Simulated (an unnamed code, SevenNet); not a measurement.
**Cubic perovskite LaAlO3 (cubic high-temperature phase): properties by level of theory**

```csv
level (code),equilibrium lattice constant a (Å),elastic constant C11 (GPa),elastic constant C44 (GPa),Voigt–Reuss–Hill shear modulus (GPa)
SevenNet-l3i5 (SevenNet),[?],[?],140,113
PBEsol (unnamed code),[?],360,159,140
HSE06 (unnamed code),3.776,366,169,145
PBE0 (unnamed code),3.777,366,170,145
```

Question: Fill in the missing entries.

Answer: 
- SevenNet-l3i5 (SevenNet), equilibrium lattice constant a (Å): 3.811
- SevenNet-l3i5 (SevenNet), elastic constant C11 (GPa): 306
- PBEsol (unnamed code), equilibrium lattice constant a (Å): 3.772

Caveats: the relaxation could not lower the start's symmetry, so the cell can be a saddle point above a distorted one (SevenNet-l3i5, PBEsol, HSE06, PBE0). The unnamed code's density-functional and Hartree–Fock values are scalar-relativistic unless marked +SOC, with PAW data made under PBE.

The computed numbers hold no vibrational or temperature effects.
